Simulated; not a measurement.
Consider a (001) superlattice of 2 double layers of GaP and 2 of InP (both in the zinc blende type), in-plane lattice that of InP; the cell holds Ga2P4In2.

The numbers are results of PBE (plane waves to 420 eV, PAW), not measurements. Scalar-relativistic, without spin–orbit coupling; PBE gaps are too small against experiment. Its k-point mesh 6×6×2, Fermi–Dirac width 0.01 eV.

Task: Predict its period and gap.

Result: 
* **period**: 11.05 Å
* **in-plane lattice vector**: 4.215 Å
* **strain of bulk GaP held on this lattice, in plane and along the normal**: +8.25 %, then -7.33 %
* **PBE gap of the superlattice over the mesh and listed points off it**: 0.39 eV
